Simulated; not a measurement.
# Be: Sr on a Be site

Take a 16-atom supercell of Be in the hcp (Mg type) structure (space group P6_3/mmc, No. 194; a = 2.265 Å, c = 3.561 Å) at its relaxed geometry as the base.

Now apply this change: a neutral Sr on a Be site, atoms relaxed at fixed cell, starting from a slightly rattled geometry.

Computed with PBE, spin-orbit coupling left out. k-mesh 9×9×9 (Γ-centred); smearing 0.05 eV (Fermi–Dirac).

```json
[
 {"quantity": "pressure", "base": "0.0 GPa", "changed": "34.8 GPa", "shift": "+34.8 GPa"}
]
```

Final structure:

```yaml
crystal:
  lattice:
    - [4.52945, 0.00000, -3.56124]
    - [-2.26472, 3.92262, 0.00000]
    - [4.52945, 0.00000, 3.56124]
  atoms:
    - { symbol: Sr, position: [0.78863, 0.38007, 0.30473] }
    - { symbol: Be, position: [0.62998, 0.96625, 0.53939] }
    - { symbol: Be, position: [0.06701, 0.45819, 0.77108] }
    - { symbol: Be, position: [0.08857, 0.88738, 0.71369] }
    - { symbol: Be, position: [0.18662, 0.34482, 0.99647] }
    - { symbol: Be, position: [0.99801, 0.85427, 0.06995] }
    - { symbol: Be, position: [0.30296, 0.22159, 0.22267] }
    - { symbol: Be, position: [0.55717, 0.65747, 0.16227] }
    - { symbol: Be, position: [0.01416, 0.05966, 0.45659] }
    - { symbol: Be, position: [0.26935, 0.81820, 0.28043] }
    - { symbol: Be, position: [0.35764, 0.25113, 0.59801] }
    - { symbol: Be, position: [0.30890, 0.61259, 0.51265] }
    - { symbol: Be, position: [0.46072, 0.16210, 0.87149] }
    - { symbol: Be, position: [0.44055, 0.72722, 0.87809] }
    - { symbol: Be, position: [0.79850, 0.04135, 0.81936] }
    - { symbol: Be, position: [0.74740, 0.54148, 0.81106] }
```

Cost of the whole job for the changed cell (relaxation, final SCF and bands): about 40 core-minutes (a rough figure).

In so small a cell the defect repeats every few ångströms: this is a periodic Sr–Be cell, not a dilute defect. The hcp arrangement does not survive the relaxation: Sr and many Be atoms move far from their sites, and the cell ends without symmetry (P1). The pressure belongs to this rearranged structure, held at the volume of pure Be; it is one local minimum, and others may lie lower. The defect cell is not spin-polarised.
